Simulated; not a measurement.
Slabs of growing thickness of the unreconstructed (100) surface of fcc Al, cut through 4 bonds a cell: one cell (area 8.169 Å²), one k-mesh (13x13x1), Fermi-Dirac smearing 0.1 eV, no spin, all atoms relaxed, both faces alike. ε = E − N × (-537.41 eV), an offset taken to keep the numbers short.

Level of theory: PBE (plane waves to 420 eV, PAW).

| atoms N | ε (eV) | work function (eV) |
|---|---|---|
| 4 | 0.622 | 4.33 |
| 5 | 0.512 | 4.31 |
| 6 | 0.386 | 4.24 |
| 7 | 0.334 | 4.22 |
| 8 | 0.240 | 4.21 |
| 10 | ? | 4.23 |

### Question
Fit ε = 2Aγ + N δ to the rows given, find the surface energy γ and predict ε for the thickest slab.

### Answer
Least squares gives δ = -0.0942 eV an atom and an intercept of 0.984 eV, so γ = 0.984/(2 × 8.169) eV/Å² × 16.02 = 0.96 J/m². For N = 10: 0.984 + 10 × (-0.0942) = 0.042 eV; the run gave 0.047 eV, 0.005 eV from the prediction. Against a separate bulk run in a cell laid along the same planes the thickest slab gives γ = 0.94 J/m².

Left out: N = 3 (under 5 Å).
